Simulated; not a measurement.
Antifluorite Rb2S

All values below come from G0W0@r²SCAN (hard PAW, contour deformation, complete-basis limit).

Settings: largest k mesh 6×6×6 (not extrapolated in the mesh).

Cell: measured lattice: a = b = c = 7.650 Å, α = β = γ = 90.00°.

| Property | Result |
|---|---|
| band gap | 3.87 eV |

Note: cell and atoms aren't relaxed at this level; the gap holds a correction of +0.18 eV to the complete basis.

Spin–orbit coupling is not included.

The computed numbers hold no vibrational or temperature effects.

Cost on a shared machine: around 100 core-minutes (rough).
